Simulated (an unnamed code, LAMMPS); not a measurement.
Si well of 21 atomic layers along [001] in random Si0.5Ge0.5, nominally 5 % Ge through the well (sites drawn at random)

Cell 16.85 × 16.85 × 66.24 Å, Si594Ge270, 864 atoms. Prepared with Tersoff's 1989 multicomponent potential (SiCGe.tersoff) (LAMMPS): minimisation of the atomic positions in this fixed cell. 

That structure was relaxed on in the same fixed cell, which stays under stress, with PBE, support functions at accuracy medium on the grid of 370 eV (unnamed code). Basis: localised support functions (accuracy medium) on a full density matrix. k-points: zone centre alone; occupations: Fermi-Dirac, 0.010 eV; spin polarisation not allowed. No spin-orbit coupling.

What does DFT change in the classical structure?

The energy falls by 0.4 meV an atom over 3 steps; atoms move by 0.013 Å root mean square, 0.03 Å at most.
```tsv
quantity	classical minimum	after DFT steps
4-fold atoms (%)	100.0	100.0
spread of bond angles (°)	1.2	1.4
```
